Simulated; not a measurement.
**B on the (100) surface of germanium (2x1 monohydride; a constructed slab, bottom: dihydride, held), one in a cell of 66 Å², started at the site 'top H'**

These are PBE (plane waves to 420 eV, PAW) values and carry that method's errors.

Set-up: 45 atoms, 12.3 Å thick at the start with caps and adatoms under the adsorbate (thin: gaps and levels are the slab's own); mesh 3x3x1; 0.01 eV smearing; dipole correction on; 24 atoms held, the rest relaxed; start symmetry kept, larger cells not searched; spin-polarised, ending with about 1.0 μB a cell; orders that need a larger cell were not tried, no spin-orbit, no U, no dispersion correction. At the end it is bonded to Ge. In PBE it is, or lies within 0.03 eV of, the lowest of the starts that converged.

```json
{
  "energy of the end state, in which the adsorbate took H from the surface, giving HB, against an atom of alpha boron": "3.04 eV",
  "change_of_the_step_from_the_bottom_to_the_top_vacuum_level_against_the_clean_slab": "0.18 eV",
  "energy_released_by_relaxation": "3.02 eV",
  "height of the binding atom over the mean of the host atoms within 0.3 Å of the top one": "39.3 pm",
  "magnetic_moment_of_the_cell": "1.00 μB",
  "largest_move_of_a_host_atom": "1.67 Å",
  "caution": "the H that the boron takes up counts as a host atom in the largest move, and the energy includes breaking its bond to Ge",
  "cost": "roughly 2.7 core-hours"
}
```

A negative adsorption energy means that the adsorbate is more stable on the surface than in its reference.
